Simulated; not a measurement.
# CdS: response to strain

Take CdS in the wurtzite structure (space group P6_3mc, No. 186; a = 4.124 Å, c = 6.708 Å) as the base. Axes: x lies along a and z along c of the hexagonal cell.

Strains are applied to the cell and any free atomic positions relax.

Level of theory: PBEsol, no spin-orbit coupling.

Notes on the quantities. pressure: mean of the normal stresses, compression positive.

```csv
case,shortest interatomic distance,band gap,pressure
base,2.521 Å,1.09 eV,0.00 GPa
uniaxial strain ε_zz = −3.00 %,2.497 Å,1.18 eV,1.97 GPa
uniaxial strain ε_zz = −2.40 %,2.502 Å,1.17 eV,1.55 GPa
uniaxial strain ε_zz = −1.80 %,2.507 Å,1.16 eV,1.15 GPa
uniaxial strain ε_zz = −1.20 %,2.512 Å,1.14 eV,0.76 GPa
uniaxial strain ε_zz = −0.60 %,2.516 Å,1.12 eV,0.38 GPa
```

No phonon test of stability was made.
